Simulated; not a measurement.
The reference is MgS in the rock salt structure (space group Fm-3m, No. 225).

```
CELL_PARAMETERS angstrom
      0.00000     2.61483     2.61483
      2.61483     0.00000     2.61483
      2.61483     2.61483     0.00000
ATOMIC_POSITIONS crystal
  S  0.00000 0.00000 0.00000
  Mg 0.50000 0.50000 0.50000
```

Cartesian axes are those of the cell as printed.

Calculations: unnamed code, PBE, PAW, cutoff 420 eV, scalar-relativistic without spin-orbit coupling.

Base values:

| Quantity | Result |
|---|---|
| Band gap | 2.76 eV |
| Electron mass | 0.52 mₑ along k, 0.29 mₑ across (at X) |
| Shortest interatomic distance | 2.615 Å |

Perturbation: uniaxial stress, 5 GPa tension along x, with the cell and atoms free to relax against it.

Question: How does this affect the band gap, electron mass and shortest interatomic distance?

Answer: The band gap drops by 0.304 eV to 2.45 eV; the electron mass becomes 0.49 mₑ along k, 0.31 mₑ across (at X) (base: 0.52 mₑ along k, 0.29 mₑ across (at X)); the shortest interatomic distance drops by 0.031 Å to 2.584 Å.

Load acts through the strain it causes; cell and atoms are relaxed under it. Effective masses come from finite differences of ±0.01 Å⁻¹. Along k means along the line from Γ to the band edge. Beyond what the load breaks, stability against distortions was not tested.
